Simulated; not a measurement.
**One structure in several materials: (0001) film, 5 layers, bare**

The numbers are results of PBE (plane waves to 420 eV, PAW), not measurements.

Model cells with vacuum, each cut from its own PBE crystal and relaxed in the symmetry of the start; in-plane lattice held, smallest surface cell. Spin was allowed only where a name says so.

Scalar-relativistic, no spin-orbit coupling.

```tsv
material	work function (eV)
Ti (hcp)	4.44
Zr (hcp)	4.20
Ru (hcp)	4.95
Os (hcp)	[?]
Zn (hcp)	3.97
Sc (hcp)	3.48
Re (hcp)	4.95
Y (hcp)	3.25
Co (hcp), spin-polarised, net moment 8.3 μB	[?]
```

**Question.** Fill in the missing entries.

**Answer.** 
- Os (hcp), work function (eV): 5.27
- Co (hcp), spin-polarised, net moment 8.3 μB, work function (eV): 4.94
